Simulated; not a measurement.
**Several settings converged on GaN (R3m, 2 atoms in the cell)**

```
GaN
1.0
    0.00000     2.24870     2.24870
    2.24870     0.00000     2.24870
    2.24870     2.24870     0.00000
Ga N
1 1
Cartesian
  0.02887   0.02887   0.02887
  1.12435   1.12435   1.12435
```

Base method: PBE (plane waves, PAW).

Base settings: basis.ecutwfc = 420 eV; kpoints.mp_grid.grid = 9 9 9; hamiltonian.xc = pbe; hamiltonian.pseudopotentials = {kind: paw} (the program's default PAW files); scf.occupations.method = fermi_dirac; scf.occupations.width = 0.02 eV.

The count of work is k-points × plane waves × bands × iterations; it is no time. 

**The cutoff for other potential files**

Level: DFT, PBE, plane waves, harder PAW files (source: dft).

In this ladder: hamiltonian.pseudopotentials = {kind: paw, source: dft}.

The second cell is the first with its lattice scaled by 0.98.

The mesh stays at the base's, so the ladder's end is converged at best in this setting alone.

The first pressure column holds the program's estimate of the finite-basis (Pulay) stress, which hides part of the cutoff error; the other is without it.

Only quantities that move along the ladder and can be compared are tabulated.

| basis.ecutwfc | free energy less the last step's (meV/atom) | energy of the compressed cell less the first (meV/atom) | pressure (GPa) | pressure without the Pulay estimate (GPa) | largest difference of a force vector from the last step's (eV/Å) | count of work / last |
|---|---|---|---|---|---|---|
| 460 eV | 21151.46 | -9.89 | 17.92 | -1672.06 | 0.069 | 0.13 |
| 560 eV | 3309.16 | 80.15 | 6.99 | -320.02 | 0.006 | 0.17 |
| 715 eV | 157.75 | 53.70 | 6.24 | -15.97 | 0.002 | 0.21 |
| 865 eV | 4.43 | 54.18 | 6.46 | 5.49 | 0.000 | 0.29 |
| 1020 eV | 0.35 | 54.22 | 6.47 | 6.46 | 0.000 | 0.36 |
| 1225 eV | 0.17 | 54.22 | 6.47 | 6.46 | 0.000 | 0.47 |
| 1530 eV | 0.09 | 54.21 | 6.47 | 6.46 | 0.000 | 0.66 |
| 2040 eV | 0.00 | 54.21 | 6.47 | 6.46 | 0.000 | 1.0 |

Coarsest basis.ecutwfc that holds the free energy within 1 meV/atom of the last step, with all finer ones: 1020 eV, at 0.36 of the last step's count of work; the step before is off by 4.4 meV/atom.

Coarsest basis.ecutwfc that holds the pressure within 1 GPa of the last step, with all finer ones: 560 eV, at 0.17 of the last step's count of work; the step before is off by 11 GPa.

Coarsest basis.ecutwfc that holds the forces within 0.02 eV/Å of the last step, with all finer ones: 560 eV, at 0.17 of the last step's count of work; the step before is off by 0.069 eV/Å.

The energy difference between the two cells stays within 1 meV/atom of the last step's from 715 eV on, the total only from 1020 eV on: much of the error is common to both cells and cancels.

At the lowest cutoff the pressure without the Pulay estimate lies 1680 GPa under the last step's, the usual sign of Pulay stress in an incomplete plane-wave basis.

**The density cutoff**

The second cell is the first with its lattice scaled by 0.98.

The mesh stays at the base's, so the ladder's end is converged at best in this setting alone.

Only quantities that move along the ladder and can be compared are tabulated.

| basis.ecutrho_ratio | free energy less the last step's (meV/atom) | energy of the compressed cell less the first (meV/atom) | pressure (GPa) |
|---|---|---|---|
| 2 | -9.80 | 58.07 | 7.50 |
| 3 | -0.11 | 54.72 | 6.58 |
| 4 | 0.00 | 54.73 | 6.57 |
| 5 | 0.00 | 54.73 | 6.57 |
| 6 | 0.00 | 54.73 | 6.57 |
| 8 | 0.00 | 54.73 | 6.57 |
| 10 | 0.00 | 54.73 | 6.57 |
| 12 | 0.00 | 54.73 | 6.57 |
| 16 | 0.00 | 54.73 | 6.57 |

Coarsest basis.ecutrho_ratio that holds the energy of the compressed cell less the first within 2 meV/atom of the last step, with all finer ones: 3; the step before is off by 3.3 meV/atom.

Coarsest basis.ecutrho_ratio that holds the pressure within 0.05 GPa of the last step, with all finer ones: 3; the step before is off by 0.93 GPa.

Coarsest basis.ecutrho_ratio that holds the free energy within 2 meV/atom of the last step, with all finer ones: 3; the step before is off by 9.8 meV/atom.

On the base run: the starting cell has typed, rounded lattice constants, without a prior relaxation at this level. Its lattice was rescaled by up to half a per cent. One atom was moved a little off its site on purpose. In the base run, with a pressure of about 7 GPa the cell is away from its equilibrium volume at this level.

Keys are those of the program.
